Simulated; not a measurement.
Starting structure for CO on the 1x1 (111) surface of fcc Pt, one in a 2x2 cell, started at the site 'hollow Pt-Pt-Pt over Pt at depth 2.3 Å'.

```yaml
crystal:
  lattice:
    - [5.61443, 0.00000, 0.00000]
    - [-2.80721, 4.86224, 0.00000]
    - [0.00000, 0.00000, 26.00000]
  atoms:
    - { symbol: Pt, position: [0.16667, 0.33333, 0.36788] }
    - { symbol: Pt, position: [0.16667, 0.83333, 0.36788] }
    - { symbol: Pt, position: [0.66667, 0.33333, 0.36788] }
    - { symbol: Pt, position: [0.66667, 0.83333, 0.36788] }
    - { symbol: Pt, position: [0.33333, 0.16667, 0.45641] }
    - { symbol: Pt, position: [0.33333, 0.66667, 0.45641] }
    - { symbol: Pt, position: [0.83333, 0.16667, 0.45641] }
    - { symbol: Pt, position: [0.83333, 0.66667, 0.45641] }
    - { symbol: Pt, position: [0.00000, 0.00000, 0.54359] }
    - { symbol: Pt, position: [0.00000, 0.50000, 0.54359] }
    - { symbol: Pt, position: [0.50000, 0.00000, 0.54359] }
    - { symbol: Pt, position: [0.50000, 0.50000, 0.54359] }
    - { symbol: Pt, position: [0.16667, 0.33333, 0.63212] }
    - { symbol: Pt, position: [0.16667, 0.83333, 0.63212] }
    - { symbol: Pt, position: [0.66667, 0.33333, 0.63212] }
    - { symbol: Pt, position: [0.66667, 0.83333, 0.63212] }
    - { symbol: C, position: [0.50000, 0.50000, 0.71212] }
    - { symbol: O, position: [0.50000, 0.50000, 0.75635] }
```

Calculation: PBE with D3(BJ) dispersion (plane waves to 420 eV, PAW).

Slab: 18 atoms, 6.9 Å thick at the start under the adsorbate (thin: gaps and levels are the slab's own); k 6x6x1, smearing 0.1 eV, dipole-corrected; 8 atoms held, the rest relaxed; held to the start's symmetry, so lower structures may exist; no spin, no spin-orbit, no U. Held atoms (counted from 1): 1, 2, 3, 4, 5, 6, 7, 8.

Which atoms move most when this structure relaxes, how far, and what energy is gained?

the energy falls by 1.31 eV. At the end it is bonded to 3 Pt. In D3-corrected PBE this state lies 0.03 eV over the lowest of the starts that converged ('bridge Pt-Pt (span 2.8 Å)'). Moves over a fifth of the largest (Å, atoms counted from 1):

```csv
atom,Δx,Δy,Δz
C17,0.00,0.00,-0.73
O18,0.00,0.00,-0.70
```

Path of the relaxation:

```
step  E − E_final (eV)  largest force component (eV/Å)
----  ----------------  ------------------------------
1                1.309                           1.334
2                0.845                           2.615
3                0.358                           2.496
4                0.074                           0.529
5                0.029                           0.351
6                0.001                           0.081
7                0.000                           0.008
```
